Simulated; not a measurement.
# ScSi (Cmcm, No. 63; cell taken from a computed entry)

Calculation: PBE (PAW).

Settings: plane-wave cutoff 500 eV, scalar-relativistic PAW data made under PBE.

Cell: relaxed at this level.

| Item | Result |
|---|---|
| volume per atom | 18.16 Å³/atom |

Note: the relaxation could not lower the start's symmetry, so the cell can be a saddle point above a distorted one.

Static lattice: no zero-point or thermal effects.

The program is an electronic-structure code.
